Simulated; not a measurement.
## Refining one setting for the (100) slab of SiC (cut from a parent of space group no. 186; 16 atoms in the cell)

```
CSi
1.0
    3.07351     0.00000     0.00000
    0.00000     5.04525     0.00000
    0.00000     0.00000    23.75970
Si C
8 8
Direct
  0.23426   0.50828   0.37042
  0.24407   0.00955   0.29604
  0.75223   0.49915   0.48299
  0.75531   0.99380   0.40724
  0.25673   0.49891   0.59158
  0.25158   0.98518   0.51557
  0.74370   0.50458   0.70597
  0.76025   0.00819   0.62758
  0.23667   0.88870   0.36798
  0.24655   0.36683   0.29603
  0.74879   0.88109   0.48313
  0.77217   0.37243   0.40740
  0.24728   0.88233   0.59229
  0.24399   0.38087   0.51924
  0.75139   0.85410   0.70463
  0.75504   0.36601   0.63192
```

Level of theory: LDA (PW92), PAW files made with PBE (plane waves).

The starting cell comes from a database of computed structures (which also holds hypothetical and non-ambient phases and stackings), without a prior relaxation at this level. The slab is cut from that crystal, and its faces are unrelaxed. Its atoms were displaced at random. Spin polarisation is off, though cut faces can carry moments; the slab shows no gap. In the base run, forces exceed 1 eV/Å.

Held fixed: basis.ecutwfc = 420 eV; kpoints.mp_grid.grid = 7 5 1; hamiltonian.xc = lda; hamiltonian.pseudopotentials = {kind: paw} (the program's default PAW files); scf.occupations.method = cold; scf.occupations.width = 0.05 eV; efield.axis = 3; efield.dipole_correction = true.

ΔF is the free energy per atom less that of the last row (28.0).

The series runs over vacuum between outermost atoms (Å) = 3.0; 4.0; 5.0; 6.0; 8.0; 10.0; 12.0; 14.0; 15.0; 18.0; 22.0; 28.0.

From which setting on does the energy stay within 0.5 meV/atom of the last one?

From vacuum between outermost atoms (Å) = 6.0 on; the one before it is off by 1.8 meV/atom.

From which setting on does the largest force stay within 0.005 eV/Å of the last one?

From vacuum between outermost atoms (Å) = 6.0 on; the one before it is off by 0.0060 eV/Å. The value it settles on is 3.209 eV/Å at this level of theory and with the other settings as held.

| vacuum between outermost atoms (Å) | ΔF (meV/atom) | largest force (eV/Å) | plane waves | iterations |
|---|---|---|---|---|
| 3.0 | -46.7 | 3.202 | 3861 | 16 |
| 4.0 | -9.0 | 3.207 | 4139 | 16 |
| 5.0 | -1.82 | 3.215 | 4447 | 16 |
| 6.0 | -0.38 | 3.211 | 4783 | 14 |
| 8.0 | -0.02 | 3.209 | 5385 | 15 |
| 10.0 | -0.01 | 3.209 | 6003 | 15 |
| 12.0 | 0.00 | 3.209 | 6587 | 15 |
| 14.0 | 0.00 | 3.209 | 7177 | 14 |
| 15.0 | 0.01 | 3.209 | 7505 | 15 |
| 18.0 | 0.00 | 3.209 | 8399 | 16 |
| 22.0 | 0.01 | 3.210 | 9593 | 14 |
| 28.0 | 0.00 | 3.209 | 11393 | 14 |

Keys are those of the program.
